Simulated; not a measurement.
Data:

```
CELL_PARAMETERS angstrom
      3.94602     0.00000     0.00000
      0.00000     3.94602     0.00000
      1.97301    -1.97301     2.68840
ATOMIC_POSITIONS crystal
  P  0.75000 0.75000 0.50000
  Al 0.00000 0.00000 0.00000
```

No spin polarisation.

Computed with an electronic-structure code, r2SCAN, PAW, cutoff 500 eV, no spin-orbit coupling. Settings: 10×10×10 k-points, 0.05 eV Fermi–Dirac smearing.

**Question.** Predict the electron mass, gap character and smallest direct gap.

**Answer.** The electron mass is 0.79 mₑ along k, 0.26 mₑ across (at X) and the gap character comes out as indirect, Γ → M. The smallest direct gap is 3.62 eV.

The cells carry an imposed strain or load. Masses are band curvatures over ±0.01 Å⁻¹ around the edge. Along k means along the line from Γ to the band edge. Stability against distortions was not tested. The cell was made from AlP in the zinc blende structure (space group F-43m, No. 216) by this change: biaxial strain +1.86 %, plane normal [001], relaxed out of plane.
